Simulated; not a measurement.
# A computed series for CsPbBr3: response to strain

Start from CsPbBr3 in the cubic perovskite structure (space group Pm-3m, No. 221).

```
CELL_PARAMETERS angstrom
      6.00278     0.00000     0.00000
      0.00000     6.00278     0.00000
      0.00000     0.00000     6.00278
ATOMIC_POSITIONS crystal
  Cs 0.00000 0.00000 0.00000
  Pb 0.50000 0.50000 0.50000
  Br 0.50000 0.00000 0.50000
  Br 0.00000 0.50000 0.50000
  Br 0.50000 0.50000 0.00000
```

Cartesian axes are those of the cell as printed.

Strains are applied to the cell and any free atomic positions relax; under biaxial strain the out-of-plane vector relaxes too.

Level of theory: PBE, no SOC.

Notes on the quantities. pressure: mean of the normal stresses, compression positive.

| variant | pressure | out-of-plane strain |
|---|---|---|
| base | 0.0 kbar | – |
| biaxial strain +0.50 %, plane normal [111], relaxed out of plane | -0.7 kbar | -0.64 % |
| biaxial strain +1.00 %, plane normal [111], relaxed out of plane | -1.3 kbar | -1.28 % |
| biaxial strain +1.50 %, plane normal [111], relaxed out of plane | -1.9 kbar | -1.91 % |
| biaxial strain +2.00 %, plane normal [111], relaxed out of plane | [?] | [?] |
| biaxial strain +2.50 %, plane normal [111], relaxed out of plane | -3.3 kbar | -3.10 % |

Q: What belongs in the blanks?

A: 
- biaxial strain +2.00 %, plane normal [111], relaxed out of plane, pressure: -2.6 kbar
- biaxial strain +2.00 %, plane normal [111], relaxed out of plane, out-of-plane strain: -2.54 %

No phonon test of stability was made. Many cubic perovskites are stable only at high temperature; tilts and polar distortions were not tested. This is not the structure that CsPbBr3 has at room temperature and ambient pressure.
